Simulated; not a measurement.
An input (PBE/PAW, no spin-orbit coupling):

Input:
```yaml
crystal:
  lattice:
    - [2.9638241738, 0, 0]
    - [0, 4.1914803431, 0]
    - [0, 0, 15]
  atoms:
    - { symbol: Zn, position: [0, 0.25, 0.5] }
    - { symbol: Cu, position: [0.5, 0.75, 0.5] }
basis: { ecutwfc: 420, ecutrho_ratio: 4, xc_grid: 2, fft_grid_basis: typed }
kpoints: { mp_grid: { grid: [16, 11, 1] } }
hamiltonian:
  xc: pbe
  dispersion: none
  pseudopotentials: { kind: paw }
scf: { occupations: { method: fermi_dirac, width: 0.05 }, convergence: { dr2_threshold: 0.0000000002 } }
relax: { f_tol: 0.01, max_steps: 50 }
output: { forces: true, stress: true }
checkpoint: { write: state.ck, write_every: 1000 }
```

Task: Which symmetry and how many k-points will the program report, and about how many plane waves at Γ?

Result: Space group Pmmm (ITA 47) with 8 operations, k-points 54 of 176, and 3589 plane waves at Γ.

Whether these cells are dynamically stable was not tested. The final runs are not spin-polarised. The cell was made from ZnCu in the CsCl type structure (space group Pm-3m, No. 221) by this change: a free-standing slab of 1 layer (2 atoms, 2 a layer) is cut normal to [110], with 15 Å of vacuum and the in-plane cell held at bulk; forces were under the threshold from the start, so the atoms kept their bulk positions.
